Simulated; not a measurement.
## SiC, response to strain and stress

The reference is SiC in the wurtzite structure (space group P6_3mc, No. 186; a = 3.076 Å, c = 5.048 Å). Axes: x lies along a and z along c of the hexagonal cell.

Atoms relax in every strained cell; under biaxial strain the out-of-plane vector relaxes, under stress the whole cell.

Levels (PAW): PBEsol (420 eV, no spin-orbit coupling); r2SCAN (500 eV, scalar-relativistic without spin-orbit coupling); HSE06 (420 eV, no spin-orbit coupling); PBEsol+SOC (420 eV, with spin-orbit coupling).

Band gaps by level, all at the geometries relaxed with PBEsol:

```json
[
 {"case": "base", "PBEsol": "2.12 eV", "r2SCAN": "2.65 eV", "HSE06": "3.16 eV", "PBEsol+SOC": "2.12 eV"},
 {"case": "biaxial strain +0.85 %, plane normal [001]", "PBEsol": "2.23 eV", "r2SCAN": "2.76 eV", "HSE06": "3.26 eV", "PBEsol+SOC": "2.22 eV"},
 {"case": "isotropic strain −0.79 %", "PBEsol": "2.08 eV", "r2SCAN": "2.62 eV", "HSE06": "3.13 eV", "PBEsol+SOC": "2.08 eV"},
 {"case": "uniaxial strain ε_yy = −1.68 %", "PBEsol": "1.95 eV", "r2SCAN": "2.48 eV", "HSE06": "2.99 eV", "PBEsol+SOC": "1.95 eV"},
 {"case": "strain tensor (xx, yy, zz, yz, xz, xy) = (+0.26, −1.81, +0.34, +0.62, +0.29, −0.74) %", "PBEsol": "1.89 eV", "r2SCAN": "___", "HSE06": "2.92 eV", "PBEsol+SOC": "1.89 eV"},
 {"case": "2 GPa uniaxial compression along x", "PBEsol": "2.08 eV", "r2SCAN": "2.61 eV", "HSE06": "___", "PBEsol+SOC": "2.08 eV"}
]
```

### Question
Complete the table.

### Answer

- strain tensor (xx, yy, zz, yz, xz, xy) = (+0.26, −1.81, +0.34, +0.62, +0.29, −0.74) %, r2SCAN: 2.41 eV
- 2 GPa uniaxial compression along x, HSE06: 3.12 eV

Higher levels are single points at the geometry relaxed with the first level. HSE06 was sampled on its mesh, a few special points and the semilocal edge points, so its gap is an upper bound. The spin-orbit shifts are approximate. Relaxations keep the symmetry that start and load share; stability was not tested.
